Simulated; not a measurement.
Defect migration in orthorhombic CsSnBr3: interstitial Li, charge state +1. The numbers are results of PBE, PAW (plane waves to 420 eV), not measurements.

Settings: 80 host sites, the relaxed PBE lattice, one k-point at (0.250, 0.250, 0.250), smearing 0.01 eV, spin-restricted, no image-charge correction. No zero-point or tunnelling terms. Spin-orbit coupling is left out. The charge state is imposed; whether it is stable for some Fermi level was not computed. Sites that were not tried may lie lower.

Barriers: single points on a 2×2×2 k-point mesh shifted by half a step at the bands' geometries.

Relaxed starting cell (atoms counted from 1):

```xyz
81
Lattice="16.7307 0.0000 0.0000 0.0000 11.7628 0.0000 0.0000 0.0000 16.4291" Properties=species:S:1:pos:R:3 pbc="T T T"
Cs     7.9297     8.8658     0.0338
Cs     7.9276     8.8511     8.2497
Cs    16.3388     8.9317    -0.0194
Cs    16.5763     8.9056     8.6369
Cs     3.9035     8.8425     4.0631
Cs     3.9071     8.8531    12.2832
Cs    11.6959     9.0488     3.6135
Cs    12.2217     8.8854    12.3598
Cs     4.5181     2.8525     4.1513
Cs     4.5287     2.9206    12.4470
Cs    12.8415     2.9205     4.1996
Cs    12.8433     2.9694    12.4424
Cs     0.4831     2.8806     8.3293
Cs     0.3417     2.9257    16.1955
Cs     8.6112     2.8999     8.1796
Cs     8.6411     2.9766    16.3467
Sn     0.1799     5.7419     4.0713
Sn    -0.0458     5.8980    12.3968
Sn     8.2811     5.8682     4.1581
Sn     8.3780     5.9542    12.2622
Sn    -0.0899     0.0126     4.1672
Sn    -0.0679     0.0253    12.3620
Sn     8.2586     0.0406     4.1137
Sn     8.3405     0.0340    12.3333
Sn     4.0882    -0.0254     0.0233
Sn     4.1530     0.0154     8.2256
Sn    12.4637     0.0708     0.0160
Sn    12.5038     0.0236     8.1797
Sn     4.2130     5.8590    -0.0311
Sn     4.1647     5.8744     8.2440
Sn    12.4468     5.9372     0.0687
Sn    12.5570     5.8552     8.1806
Br     4.1441     8.8285     7.8949
Br     4.2245     8.7857    16.0655
Br    13.0641     8.5656     7.1405
Br    12.5292     8.8920    16.1615
Br    -0.0109     8.5953     4.9055
Br     0.0549     8.8347    12.6262
Br     8.1634     8.8190     4.4375
Br     8.3795     8.8517    12.7373
Br     8.2913     2.9383     3.7508
Br     8.4030     2.9827    11.9503
Br    16.7226     2.7829     3.5035
Br    16.6060     2.9515    12.0672
Br     4.0598     2.9102     0.3521
Br     4.2463     2.9514     8.6259
Br    12.4892     3.0144     0.4179
Br    12.3381     2.7974     8.6787
Br     5.9115     6.0828     2.3772
Br     6.0657     6.1923    10.6143
Br    14.2030     6.4159     2.9608
Br    14.2990     6.2280    10.5500
Br     5.9500    11.5305     2.3508
Br     6.0689    11.5041    10.5418
Br    14.3196    11.4429     2.4331
Br    14.3723    11.4628    10.5148
Br     1.8545    11.3287     1.7491
Br     1.9081    11.5804    10.0774
Br    10.0060    11.5774     1.5980
Br    10.2742    11.2556     9.8758
Br     6.6516     5.5828     6.4749
Br     6.4924     5.5848    14.7134
Br    14.9503     5.2414     6.6216
Br    15.0133     5.6919    14.7236
Br     2.3526     0.3027     5.9515
Br     2.3072     0.2500    14.1424
Br    10.7085     0.2506     5.8687
Br    10.7836     0.3184    14.1086
Br     6.5596     0.3185     6.4278
Br     6.5964     0.3414    14.5685
Br    15.0110     0.5989     6.4153
Br    14.8998     0.2850    14.6656
Br     1.5981     6.3215     1.7453
Br     1.8630     6.0899     9.9535
Br    10.0552     6.2192     1.6053
Br    10.1369     6.3769    10.0073
Br     2.5285     5.4806     5.8615
Br     2.3570     5.6197    14.0715
Br    10.7188     5.5741     5.8720
Br    10.8828     5.6671    14.1877
Li    14.5136     7.4126     5.3962
```
Cell charge +1.

End state 1 differs by these moves (Å; atoms that move under 0.15 Å are left out):

```
atom  element     Δx     Δy     Δz
----  -------  -----  -----  -----
3          Cs   0.51  -0.09  -0.46
4          Cs  -0.26  -0.07  -0.17
7          Cs  -0.03  -0.22   0.49
8          Cs  -0.01  -0.05  -0.17
11         Cs  -0.09   0.04   0.17
16         Cs   0.16  -0.03   0.02
17         Sn  -0.11   0.04   0.21
20         Sn  -0.06  -0.07   0.16
21         Sn   0.15   0.11   0.10
29         Sn  -0.15   0.05   0.06
35         Br  -0.45   0.27   0.68
36         Br   0.10   0.01  -0.23
37         Br   0.31   0.21  -0.15
38         Br  -0.11   0.00  -0.26
43         Br  -0.21   0.15   0.07
47         Br   0.11   0.04   0.13
48         Br   0.03   0.15  -0.17
51         Br   0.20   0.21  -0.41
52         Br  -0.02  -0.16  -0.01
55         Br   0.09  -0.41   0.12
56         Br  -0.09   0.14   0.03
58         Br  -0.07  -0.09  -0.19
59         Br   0.17  -0.19   0.07
60         Br  -0.07   0.18   0.03
62         Br   0.16  -0.03  -0.05
63         Br   0.13   0.23  -0.15
65         Br   0.11   0.16  -0.06
71         Br   0.07  -0.18   0.06
73         Br   0.20  -0.05  -0.07
76         Br   0.07  -0.15  -0.10
78         Br  -0.04   0.15  -0.01
81         Li   0.73   1.42  -2.29
```

Q: Estimate the forward and backward barriers to end state 1 that PBE, PAW returns for this input.

A: forward 0.17 eV, backward 0.11 eV; at the saddle point atom 81 has neighbours Br at 2.45, Br at 2.55, Br at 2.58 Å. The saddle point's order was not checked.
